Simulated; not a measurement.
# Si on the 1x1 (111) surface of fcc Ag, one in a 2x2 cell, started at the site 'top Ag'

Level of theory: PBE (plane waves to 420 eV, PAW).

Set-up: 17 atoms, 7.1 Å thick at the start under the adsorbate (thin: gaps and levels are the slab's own); mesh 6x6x1; 0.1 eV smearing; dipole correction on; 8 atoms held, the rest relaxed; symmetry of the start imposed; spin-polarised, no spin-orbit, no U, no dispersion correction. The starting moment vanished. At the end it is bonded to Ag. In PBE this state lies 0.79 eV over the lowest of the starts that converged ('hollow Ag-Ag-Ag over Ag at depth 4.7 Å').

```json
{
  "adsorption_energy_against_an_atom_of_bulk_silicon": "2.17 eV",
  "work_function_of_the_top_face": "4.65 eV",
  "change_of_the_work_function": "0.21 eV",
  "change_of_the_step_from_the_bottom_to_the_top_vacuum_level_against_the_clean_slab": "0.14 eV",
  "energy_released_by_relaxation": "0.52 eV",
  "height of the binding atom over the mean of the host atoms within 0.3 Å of the top one": "1.827 Å",
  "magnetic_moment_of_the_cell": "0.00 μB",
  "nearest_host_atoms_of_the_binding_atom": "Ag at 2.31 Å, Ag at 3.46 Å, Ag at 3.46 Å",
  "largest_move_of_a_host_atom": "0.24 Å",
  "cost": "about 28 core-minutes (a rough figure)"
}
```

A negative adsorption energy means that the adsorbate is more stable on the surface than in its reference, here bulk silicon and not a free atom.
